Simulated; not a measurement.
FeS$_{2}$ (Pnnm), PBE with spin-orbit coupling, rigid bands run with an electronic-structure code. Condition of this run: functional PBE, cell relaxed with it. Band gap 0.85 eV, N_c = 1.01e20 cm⁻³ and N_v = 4.37e20 cm⁻³ at 300 K, conductivity masses along z (a = (4.44, 0.00, 0.00) Å; b = (0.00, 5.41, 0.00) Å; c = (0.00, 0.00, 3.39) Å) of 2.53 mₑ (electrons) and 1.52 mₑ (holes). Take k_BT = 0.02585 eV.

Q: A film of it is 5 nm thick, with its normal along the direction named. Estimate the confinement energies in an infinite well.

A: ħ²π²/(2m t²) = 0.376 eV·nm²/(m/mₑ × t²) gives 5.95 meV for electrons and 9.90 meV for holes, so the gap would widen to about 0.87 eV. Finite barriers and nonparabolic bands lower this, and with several valleys or bands the heaviest mass along the normal sets the lowest level, not this average.

Q: Find the intrinsic carrier density and the intrinsic Fermi level.

A: n_i = √(N_c N_v) exp(−E_g/2k_BT) = 2.10e20 × exp(−16.44) = 1.5e13 cm⁻³. The level lies (k_BT/2) ln(N_v/N_c) = 19 meV from mid-gap (positive towards the conduction band). Each 0.1 eV added to the gap lowers n_i by a factor of 6.9.

Q: What thermal injection velocity √(2k_BT/πm) limits a ballistic channel along the direction named?

A: 3.38e6 cm/s for electrons and 4.36e6 cm/s for holes, a ratio of √(m_h/m_e) = 0.775, for dilute carriers.

Rigid bands with the computed gap; masses take one relaxation time for all states.

Formula and space group known from diffraction (Crystallography Open Database), not checked to be the room-temperature form: FeS2 (Pnnm). Treated as nonmagnetic, magnetic states not searched for: FeS2 (Pnnm).
